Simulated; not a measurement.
Take AgF$_{2}$ (space group P2_1/c, No. 14; layered) as the base.

```
AgF2
1.0
    3.62750     0.00000     0.00000
    0.00000     5.10246     0.00000
   -3.26146     0.00000     4.84547
Ag F
2 4
Direct
  0.00000   0.50000   0.50000
  0.00000   0.00000   0.00000
  0.76573   0.21051   0.20066
  0.23427   0.78949   0.79934
  0.23427   0.71051   0.29934
  0.76573   0.28949   0.70066
```

Cartesian axes are those of the cell as printed.

All numbers come from PBEsol, no SOC.

Base values:

- Band gap: zero
- Pressure: 0.0 GPa
- Shortest interatomic distance: 2.074 Å

Perturbation: a pure shear with ε_xz = ε_zx = -0.0052; the atoms relax in the strained cell.

### Question
Predict the new energy relative to the base, band gap, pressure and shortest interatomic distance.

### Answer
The energy stays essentially unchanged; the band gap is still zero; the pressure (mean of the normal stresses, compression positive) goes from zero to -0.2 GPa; the shortest interatomic distance is nearly the same (2.075 Å against 2.074 Å in the base).

Without a gap, meshes like the base's 15×9×10 leave anisotropic stresses uncertain by several tenths of a GPa, and small strain energies with them. Whether these cells are dynamically stable was not tested. No Hubbard U is applied, and correlation can decide whether such a compound is a metal. The runs are not spin-polarised, so the zero gap belongs to a non-magnetic state: Ag(II) is d⁹ and carries a moment, and real AgF$_{2}$, which at ambient conditions is orthorhombic (Pbca) and not the monoclinic cell used here, is an antiferromagnetic insulator. No dispersion term is included in the PBEsol runs.
